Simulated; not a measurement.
Results of PBEsol (PAW) for spinel HgCr₂O₄.

Settings: plane-wave cutoff 500 eV, 8×8×8 k mesh, Fermi–Dirac smearing 0.05 eV, spin-polarised with parallel moments, scalar-relativistic PAW data made under PBE.

Computed at the level's own relaxed cell.

Question: What does this level give for the volume per atom and lattice constant a?

Answer: 
- volume per atom = 11.54 Å³/atom
- lattice constant a = 8.646 Å

Note: the magnetic order was assumed, not searched for or taken from measurement.

Spin–orbit coupling is not included; it can shift volumes and moduli of such heavy elements.

Static lattice: no zero-point or thermal effects.

Cost on a shared machine: roughly 9 core-minutes.
